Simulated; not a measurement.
## A computed series for AlAs: alloy series

The parent structure is AlAs in the zinc blende structure (space group F-43m, No. 216; a = 5.675 Å).

The other end (x = 1) is AlGa in the zinc blende structure (space group F-43m, No. 216; a hypothetical phase, not in the database extracts checked): 24.83 Å³/atom, gap zero; this end may not be an ambient phase.

Ga replaces a fraction x of As; each row is one arrangement (x, atoms in the cell, starting space group or random), fully relaxed.

All numbers come from Kohn–Sham DFT with the PBEsol functional, run with PAW and 420 eV plane waves, scalar-relativistic without spin-orbit coupling.

Notes on the quantities. mixing energy: to 0.01 eV only: unlike meshes or grids; against an end that may be hypothetical.

| change | mixing energy | shortest interatomic distance | density |
|---|---|---|---|
| base | – | 2.457 Å | 3.70 g/cm³ |
| x(Ga) = 0.333, 6 atoms, P3m1 | 0.00 eV/atom | 2.429 Å | 3.55 g/cm³ |
| x(Ga) = 0.5, 8 atoms, Cm | -0.08 eV/atom | 2.401 Å | 3.76 g/cm³ |
| x(Ga) = 0.5, 8 atoms, R3m | -0.03 eV/atom | 2.401 Å | 3.53 g/cm³ |
| x(Ga) = 0.667, 6 atoms, I-4m2 | -0.08 eV/atom | 2.397 Å | 3.67 g/cm³ |
| x(Ga) = 0.667, 6 atoms, P3m1 | -0.07 eV/atom | 2.390 Å | 3.62 g/cm³ |

Each cell is one ordered arrangement of few atoms, which overstates ordering effects compared with a random alloy. Whether these cells are dynamically stable was not tested. The final runs are not spin-polarised. Under x(Ga) = 0.5, 8 atoms, Cm, x(Ga) = 0.5, 8 atoms, R3m, x(Ga) = 0.667, 6 atoms, I-4m2 and x(Ga) = 0.667, 6 atoms, P3m1 the cell changed shape so far that it is another structure.
